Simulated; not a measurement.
# Effect of N vacancy on BN

Base system: a 16-atom supercell of BN in the wurtzite structure (space group P6_3mc, No. 186; a = 2.543 Å, c = 4.207 Å) at its relaxed geometry.

Modification: a neutral N vacancy, atoms relaxed at fixed cell, starting from a slightly rattled geometry.

All numbers come from r2SCAN (plane waves to 500 eV, PAW, spin-orbit coupling left out), earlier PAW set. k-mesh 8×8×8 (Γ-centred); smearing 0.01 eV (Fermi–Dirac).

The pressure goes from zero to -0.7 GPa and the largest displacement of a host atom from its site in the perfect cell is 0.11 Å. The mean distance from the defect site to its nearest host atoms grows by 0.10 Å to 1.66 Å.

Cost of the whole job for the changed cell (relaxation, final SCF and bands): about 21 core-minutes (a rough figure).

The magnetic state is the one reached from the starting moments; the real material's order can differ, and small cells can't hold many antiferromagnetic ones. The cell is small, so the values are those of an ordered compound at a high defect concentration; dilute-limit values will differ. A case with no gap was solved on a k-mesh chosen for an insulator, which is coarse for it. The defect cell is spin-polarised and ends with 0.7 μB, a fractional moment that hangs on the mesh and smearing.

The program is a first-principles code.
